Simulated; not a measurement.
Crystal: AlP (F-43m, zinc blende, 2 atoms a cell, 20.5 Å³ an atom); both levels run on this one cell.

Complex bands along the normal of (111) by the program (plane waves, PAW, no spin-orbit coupling). r2SCAN gives a gap of 1.92 eV and a slowest mid-gap decay of 0.166 1/Å.

What does PBE give on the same cell, and what does that do to the current through 2 nm?

Gap 1.60 eV, κ = 0.149 1/Å. The mid-gap transmission through 2 nm changes by exp(2 × 20 × (0.166 − 0.149)) = a factor of 2.0 against r2SCAN.

The program is a quantum-chemistry and plane-wave code.
